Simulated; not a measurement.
We look at the reaction energy. Reaction: FeO (rock salt) + H2 (gas) → Fe (bcc) + H2O (gas). A negative value means that the right-hand side lies lower.

Fe (bcc, Im-3m), 1 atom in the cell; spin state with PBE: net moment 2.2 μB a cell, k-point mesh 30×30×30 on the run's own vectors. Conventional cell: a = 2.8317 Å, b = 2.8317 Å, c = 2.8317 Å, α = 90.00°, β = 90.00°, γ = 90.00°.

FeO (rock salt, Fm-3m), 2 atoms in the cell; metallic (partly filled levels) with PBE; spin state with PBE: ferromagnetic, net moment 4.0 μB a cell (real FeO is antiferromagnetic at low temperature; that order was not run), k-point mesh 14×14×14 on the run's own vectors.
```
CELL_PARAMETERS angstrom
      0.00000     2.15495     2.15495
      2.15495     0.00000     2.15495
      2.15495     2.15495     0.00000
ATOMIC_POSITIONS crystal
  Fe 0.00000 0.00000 0.00000
  O  0.50000 0.50000 0.50000
```

An isolated H2O molecule (singlet) in a box of 11 × 13 × 13 Å.

An isolated H2 molecule (singlet) in a box of 11 × 11 × 13 Å.

Plane-wave PAW calculations with the program, its PAW set soft_1, cutoff 500 eV. The structures are at rest with PBE; other levels are single points on them. Neutral cells; Fermi-Dirac smearing of at most 0.10 eV in the solids, energies taken to zero width. The lattices are those relaxed with PBE, so at other levels the solids can be strained. A dispersion term (D3(BJ), or D4 for r2SCAN) was computed beside these levels and is taken off wherever the name lacks it. Nuclei at rest; no vibrational terms. No Hubbard U is applied. No search over spin orders was made beyond those shown. The state moves with the level: Fe (bcc) has a net moment of 2.6 μB with r2SCAN and 2.2 μB with PBE. Where moments are parallel, another order may lie lower.

Q: What value does r2SCAN give?

A: -0.06 eV, for FeO (rock salt) + H2 (gas) → Fe (bcc) + H2O (gas).
